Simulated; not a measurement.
# Cl on the 1x1 (100) surface of monoclinic HfO2 (cut with top plane 2 O), one in a 1x1 cell, started at the site 'hollow O-O-O over O at depth 6.8 Å'

Host crystal: monoclinic HfO2, with a band gap (PBE, scalar-relativistic without spin-orbit coupling).

The numbers are results of PBE (plane waves to 420 eV, PAW), not measurements.

Set-up: 25 atoms, 9.3 Å thick at the start under the adsorbate (thin: gaps and levels are the slab's own); mesh 4x4x1; 0.01 eV smearing; dipole correction on; 12 atoms held, the rest relaxed; no symmetry held; spin-polarised, ending with about 1.0 μB a cell; orders that need a larger cell were not tried, no spin-orbit, no U, no dispersion correction. At the end it is bonded to Hf. In PBE it is, or lies within 0.03 eV of, the lowest of the starts that converged.

| Item | Value |
|---|---|
| adsorption energy against ½ Cl2(g) | -0.013 eV |
| gap of the slab on its k-mesh | 0.45 eV |
| highest filled level below the top vacuum level | 7.59 eV |
| change of the step from the bottom to the top vacuum level, against the clean slab | 0.36 eV |
| energy released by relaxation | 0.57 eV |
| height of the binding atom over the mean of the host atoms within 0.3 Å of the top one | 0.982 Å |
| magnetic moment of the cell | 1.00 μB |
| nearest host atoms of the binding atom | O at 2.43 Å, Hf at 2.58 Å, O at 3.08 Å |
| largest move of a host atom | 0.16 Å |
| caution | the clean host was not checked against rearrangement in a larger or rattled cell |
| cost | about 25 core-minutes (a rough figure) |

A negative adsorption energy means that the adsorbate is more stable on the surface than in its reference.
